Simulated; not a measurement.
Take C in the graphite type structure (space group P6_3/mmc, No. 194; a = 2.465 Å, c = 6.730 Å; layered, stacked along the Cartesian z axis) as the base.

Method: PBE-D3(BJ), PAW, 420 eV (no spin-orbit coupling).

Base values:

The shortest interatomic distance is 1.423 Å.

One thing is altered: cell and atoms relaxed at a pressure of 0.3 GPa.

### Question
What does the calculation give for the shortest interatomic distance after the change?

### Answer
The shortest interatomic distance is still 1.423 Å.

Load acts through the strain it causes; cell and atoms are relaxed under it. No phonon test of stability was made.
